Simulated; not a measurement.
Spacing of the highest filled and lowest empty level at the zone centre in eight small model glasses of hand-chosen composition and density, fast-quenched (O and N pushed apart in CHGNet runs), each at its PBE geometry (Ge12As12S36: PBE-D3(BJ)), by PBE and by r2SCAN (plane waves, PAW). The cells are the first eight to finish that balance their formal charges (but for Ge12As12S36, which is short of sulphur and so needs bonds among Ge and As), show no moments and no lower geometry on charging where those were tested, and have a gap at both levels; defect levels can set the spacings.

```json
[
 {"cell": "Al32O48", "quench by": "CHGNet", "pressure (GPa)": "0.0", "levels at the gap": "localised at the filled edge", "PBE (eV)": "3.53", "experiment, tabulated (eV)": "-"},
 {"cell": "Ga28O42", "quench by": "CHGNet", "pressure (GPa)": "0.0", "levels at the gap": "localised at the filled edge", "PBE (eV)": "1.42", "experiment, tabulated (eV)": "-"},
 {"cell": "Ge12As12S36", "quench by": "CHGNet", "pressure (GPa)": "0.0", "levels at the gap": "spread", "PBE (eV)": "1.36", "experiment, tabulated (eV)": "-"},
 {"cell": "Hf32La4O70", "quench by": "CHGNet", "pressure (GPa)": "0.0", "levels at the gap": "localised at the filled edge", "PBE (eV)": "3.86", "experiment, tabulated (eV)": "-"},
 {"cell": "Si60C24N48", "quench by": "CHGNet", "pressure (GPa)": "0.0", "levels at the gap": "localised at the filled edge", "PBE (eV)": "0.29", "experiment, tabulated (eV)": "-"},
 {"cell": "Ge20S40", "quench by": "CHGNet", "pressure (GPa)": "0.9", "levels at the gap": "localised at the filled edge", "PBE (eV)": "0.96", "experiment, tabulated (eV)": "-"},
 {"cell": "In20O30", "quench by": "CHGNet", "pressure (GPa)": "0.0", "levels at the gap": "localised at the filled edge", "PBE (eV)": "0.45", "experiment, tabulated (eV)": "-"},
 {"cell": "In24O37Be", "quench by": "CHGNet", "pressure (GPa)": "0.3", "levels at the gap": "localised at the filled edge", "PBE (eV)": "0.49", "experiment, tabulated (eV)": "-"}
]
```

### Question
What does r2SCAN give, and how does it move these values against PBE?

### Answer
Al32O48 4.16, Ga28O42 1.89, Ge12As12S36 1.55, Hf32La4O70 4.33, Si60C24N48 0.38, Ge20S40 1.20, In20O30 0.87, In24O37Be 0.91 eV. It raises them by +0.08 to +0.63 eV, +0.37 eV on average. A straight line through the eight gives r2SCAN = 1.08 × PBE +0.24 eV, with a scatter of 0.13 eV.
